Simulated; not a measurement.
# Point defects in NaBr

The reference is a 16-atom supercell of NaBr in the rock salt structure (space group Fm-3m, No. 225; a = 6.0360 Å) at its relaxed geometry.

One neutral defect a cell, atoms relaxed at fixed cell.

Method: plane-wave PAW DFT at the PBE level (unnamed code 420 eV), no SOC.

| variant | largest displacement of a host atom from its site in the perfect cell | pressure |
|---|---|---|
| perfect supercell | – | 0.0 GPa |
| Au on a Br site, symmetric start | 0.03 Å | 0.1 GPa |
| Br vacancy, symmetric start | 0.00 Å | 0.0 GPa |
| H on a Na site, symmetric start | 0.14 Å | -1.0 GPa |
| Br interstitial (started 2.36 Å from the nearest host atom), symmetric start | 0.67 Å | 3.2 GPa |
| Na vacancy | 0.05 Å | -0.1 GPa |

Other magnetic orders, which the real material may have, were not ruled out. The cell is small, so the values are those of an ordered compound at a high defect concentration; dilute-limit values will differ. The mesh was chosen for an insulator and is coarse for the gapless case. Defects with a symmetric start kept the site's symmetry and may sit on a saddle; the others started slightly shaken. Seeded moments were not kept for Au on a Br site and H on a Na site.
